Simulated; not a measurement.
## Several settings converged on the (100) slab of RbCdF3 (cut from a parent of space group no. 221; 10 atoms in the cell)

```
CELL_PARAMETERS angstrom
      4.41171     0.00000     0.00000
      0.00000     4.41171     0.00000
      0.00000     0.00000    20.61759
ATOMIC_POSITIONS crystal
  Rb 0.00000 0.00000 0.44651
  Cd 0.50000 0.50000 0.33952
  F  0.50000 0.50000 0.44651
  F  0.00000 0.50000 0.33952
  F  0.50000 0.00000 0.33952
  Rb 0.00000 0.00000 0.66048
  Cd 0.50000 0.50000 0.55349
  F  0.50000 0.50000 0.66048
  F  0.00000 0.50000 0.55349
  F  0.50000 0.00000 0.55349
```

Base method: PBEsol, default PAW files made with PBE (plane waves).

Base settings: basis.ecutwfc = 420 eV; kpoints.mp_grid.grid = 5 5 1; hamiltonian.xc = pbesol; hamiltonian.pseudopotentials = {kind: paw} (the program's default PAW files); scf.occupations.method = fermi_dirac; scf.occupations.width = 0.05 eV.

The count of work is k-points × plane waves × bands × iterations; it is no time. Core times come from one kind of shared machine, to one figure; runs under 30 s give none.

**The vacuum**

The mesh stays at the base's, so the ladder's end is converged at best in this setting alone.

Only quantities that move along the ladder and can be compared are tabulated.

| vacuum between outermost atoms (Å) | free energy less the last step's (meV/atom) | largest difference of a force vector from the last step's (eV/Å) | gap on the mesh (eV) | count of work / last |
|---|---|---|---|---|
| 3.0 | -45.64 | 0.462 | 2.714 | 0.26 |
| 4.0 | -11.55 | 0.199 | 2.475 | 0.33 |
| 5.0 | -3.84 | 0.181 | 2.503 | 0.36 |
| 6.0 | -1.82 | 0.154 | 2.575 | 0.34 |
| 7.0 | -1.29 | 0.131 | 2.638 | 0.37 |
| 8.0 | -1.01 | 0.112 | 2.685 | 0.40 |
| 10.0 | -0.70 | 0.083 | 2.746 | 0.45 |
| 12.0 | -0.53 | 0.063 | 2.785 | 0.51 |
| 14.0 | -0.47 | 0.049 | 2.813 | 0.56 |
| 17.0 | -0.27 | 0.033 | 2.844 | 0.65 |
| 20.0 | -0.21 | 0.022 | 2.865 | 0.73 |
| 25.0 | -0.05 | 0.009 | 2.890 | 0.86 |
| 30.0 | 0.00 | 0.000 | 2.906 | 1.0 |

State of the gap on the mesh at the end of the ladder: still drifting one way, by 0.041 eV over the last two steps, so the last step is no safe reference.

Smallest vacuum between outermost atoms (Å) that holds the free energy within 2 meV/atom of the last step, with all finer ones: 6.0, at 0.34 of the last step's count of work; the step before is off by 3.8 meV/atom.

**The k-point mesh**

Only quantities that move along the ladder and can be compared are tabulated.

```csv
kpoints.mp_grid.grid,free energy less the last step's (meV/atom),largest difference of a force vector from the last step's (eV/Å),gap on the mesh (eV),count of work / last
2 2 1,-3.10,0.018,2.606,0.083
3 3 1,0.12,0.001,3.076,0.083
4 4 1,-0.06,0.000,2.586,0.17
5 5 1,-0.05,0.000,2.813,0.17
6 6 1,-0.01,0.000,2.586,0.28
7 7 1,-0.01,0.000,2.705,0.28
8 8 1,-0.01,0.000,2.586,0.42
9 9 1,-0.02,0.000,2.659,0.42
10 10 1,-0.01,0.000,2.586,0.58
12 12 1,-0.01,0.000,2.586,0.78
14 14 1,0.00,0.000,2.586,1.0
```

Coarsest kpoints.mp_grid.grid that holds the forces within 0.005 eV/Å of the last step, with all finer ones: 3 3 1, at 0.083 of the last step's count of work; the step before is off by 0.018 eV/Å.

Coarsest kpoints.mp_grid.grid that holds the free energy within 0.5 meV/atom of the last step, with all finer ones: 3 3 1, at 0.083 of the last step's count of work; the step before is off by 3.1 meV/atom.

The gap on the mesh jumps up and down from mesh to mesh; it is no smooth measure of convergence.

**The depth of the slab**

On a (100) slab of RbCdF3 (cut from a parent of space group no. 221; 5 atoms in the cell), and deeper slabs.

The mesh stays at the base's, so the ladder's end is converged at best in this setting alone.

Only quantities that move along the ladder and can be compared are tabulated.

| atoms | gap on the mesh (eV) | count of work / last | core time / last (rough) |
|---|---|---|---|
| 5 | 3.242 | 0.042 | – |
| 10 | 2.813 | 0.12 | – |
| 15 | 2.658 | 0.22 | – |
| 20 | 2.541 | 0.35 | 0.3 |
| 25 | 2.444 | 0.50 | 0.5 |
| 35 | 2.295 | 1.0 | 1 |

Smallest size that holds the gap on the mesh within 0.1 eV: not settled: the last two steps still differ by 0.15 eV, over half the tolerance, so the ladder does not show it.

On the base run: the starting cell comes from a database of computed structures (which also holds hypothetical and non-ambient phases and stackings), without a prior relaxation at this level. The slab is cut from that crystal, and its faces are unrelaxed. Its lattice was rescaled by up to half a per cent. Spin polarisation is off, though cut faces can carry moments; a gap of a slab can lie between surface states. The two faces of this cut differ, and no dipole correction was used. Another mesh or the band path of this cell gives a smaller gap, so this value is not converged in the mesh.

Left out of this page: 1 run of the series outside the window shown, repeating another row's setting, or not comparable.

Keys are those of the program.
